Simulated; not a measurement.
## Sn with two functionals, Sn → Ni

The parent structure is Sn in the diamond structure (space group Fd-3m, No. 227; a = 6.6558 Å).

(Cell as relaxed with PBE.)

Levels (PAW, earlier PAW set): PBE (420 eV, scalar-relativistic without spin-orbit coupling); r2SCAN (500 eV, without spin-orbit coupling).

Each level relaxes its own structure.

```csv
base,PBE,r2SCAN
volume per atom,36.86 Å³,35.43 Å³
lattice parameter a,6.656 Å,6.569 Å
band gap,zero,zero
```

Modification: Ni takes the place of Sn on all its sites; the structure is relaxed again.

| quantity | PBE | r2SCAN |
|---|---|---|
| largest site moment | 0.83 μB | ? |
| lattice parameter a | 5.100 Å | ? |
| magnetic state | ferromagnetic | ? |

Question: Given the PBE results, estimate those of r2SCAN.

Answer: 
- largest site moment, r2SCAN: 0.92 μB
- lattice parameter a, r2SCAN: 5.026 Å
- magnetic state, r2SCAN: ferromagnetic

PBE's largest site moment lies 0.09 μB below r2SCAN's; PBE's lattice parameter a lies 0.0747 Å above r2SCAN's (1.5 %); the two agree on the magnetic state. Neither level is exact; r2SCAN is the comparison here, not a measurement.

The magnetic state is the one reached from the starting moments; the real material's order can differ, and small cells can't hold many antiferromagnetic ones. Stability against distortions was not tested. As relaxed here, Ni is a hypothetical phase, not in the database extracts checked.
